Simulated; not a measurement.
## (SrVO3)4/(KTaO3)4 cubic perovskite (001) superlattice on SrTiO3 (untilted, as the cell's symmetry holds it, where a distortion can lie lower; ending in P4mm with a mean c/a of 1.01, so no longer cubic)

A (001) superlattice of 4 unit cells of SrVO3 and 4 of KTaO3 (both in the cubic perovskite type), in-plane lattice that of SrTiO3; the cell holds Sr4O24V4K4Ta4 (untilted, as the cell's symmetry holds it, where a distortion can lie lower; ending in P4mm with a mean c/a of 1.01, so no longer cubic).

Level of theory: PBE (plane waves to 420 eV, PAW). Spin–orbit coupling is left out; the runs are not spin-polarised. Its k-point mesh 9×9×1, Fermi–Dirac width 0.05 eV.

The period comes out as 31.93 Å and the in-plane lattice vector is 3.936 Å. The strain of bulk SrVO3 held on this lattice, in plane and along the normal is +2.03 %, then -1.38 % and the strain of bulk KTaO3 held on this lattice, in plane and along the normal is -2.19 %, then +0.83 %. The band offsets is not given, since the middle of a layer isn't like its bulk (the averaged potential bends, or planes rumple or pair).

```xyz
40
Lattice="3.9365 0.0000 0.0000 0.0000 3.9365 0.0000 0.0000 0.0000 31.9280" Properties=species:S:1:pos:R:3 pbc="T T T"
Sr     0.0000     0.0000     0.1584
O      1.9682     1.9682     0.0668
V      1.9682     1.9682     2.0193
O      1.9682     0.0000     2.0021
O      0.0000     1.9682     2.0021
Sr     0.0000     0.0000     3.9283
O      1.9682     1.9682     3.9039
V      1.9682     1.9682     5.8089
O      1.9682     0.0000     5.8050
O      0.0000     1.9682     5.8050
Sr     0.0000     0.0000     7.7361
O      1.9682     1.9682     7.7149
V      1.9682     1.9682     9.6341
O      1.9682     0.0000     9.6186
O      0.0000     1.9682     9.6186
Sr     0.0000     0.0000    11.5740
O      1.9682     1.9682    11.5095
V      1.9682     1.9682    13.3905
O      1.9682     0.0000    13.3761
O      0.0000     1.9682    13.3761
K      0.0000     0.0000    15.3155
O      1.9682     1.9682    15.4636
Ta     1.9682     1.9682    17.3436
O      1.9682     0.0000    17.5291
O      0.0000     1.9682    17.5291
K      0.0000     0.0000    19.4870
O      1.9682     1.9682    19.6355
Ta     1.9682     1.9682    21.5111
O      1.9682     0.0000    21.7047
O      0.0000     1.9682    21.7047
K      0.0000     0.0000    23.6630
O      1.9682     1.9682    23.8117
Ta     1.9682     1.9682    25.6886
O      1.9682     0.0000    25.8797
O      0.0000     1.9682    25.8797
K      0.0000     0.0000    27.8151
O      1.9682     1.9682    27.9867
Ta     1.9682     1.9682    29.8846
O      1.9682     0.0000    30.0747
O      0.0000     1.9682    30.0747
```
